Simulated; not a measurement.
Consider the energy of one form of TaRu over another. The value is E(A) − E(B), in meV per atom.

A: TaRu (P4/mmm), 2 atoms in the cell; this is a cell whose start was taken from, or built on, an entry of a structure database, and that this text hasn't matched to a measured one; spin state with PBE: run without spin, k-point mesh 16×16×14 on the run's own vectors.
```xyz
2
Lattice="3.0574 0.0000 0.0000 0.0000 3.0574 0.0000 0.0000 0.0000 3.4225" Properties=species:S:1:pos:R:3 pbc="T T T"
Ta     1.5287     1.5287     1.7112
Ru     0.0000     0.0000     0.0000
```

B: TaRu (CsCl type, Pm-3m), 2 atoms in the cell; this is a cell whose start was taken from, or built on, an entry of a structure database, and that this text hasn't matched to a measured one; spin state with PBE: run without spin, k-point mesh 16×16×16 on the run's own vectors.
```yaml
crystal:
  lattice:
    - [3.17470, 0.00000, 0.00000]
    - [0.00000, 3.17470, 0.00000]
    - [0.00000, 0.00000, 3.17470]
  atoms:
    - { symbol: Ta, position: [0.50000, 0.50000, 0.50000] }
    - { symbol: Ru, position: [0.00000, 0.00000, 0.00000] }
```

Computed with an electronic-structure code (plane waves, PAW), its PAW set soft_1, cutoff 420 eV. The structures are at rest with PBE. Neutral cells; Fermi-Dirac smearing of at most 0.10 eV in the solids, energies taken to zero width. A dispersion term (D3(BJ), or D4 for r2SCAN) was computed beside these levels and is taken off wherever the name lacks it. Static lattices, no vibrational contributions. Spin-orbit coupling is left out. No phonons were computed, so the higher form may be unstable once its symmetry is let go.

Problem. Estimate the value that PBE returns for this input.

Solution. -34 meV/atom for A less B, so TaRu (P4/mmm) (A) lies lower.

The program is an electronic-structure code.
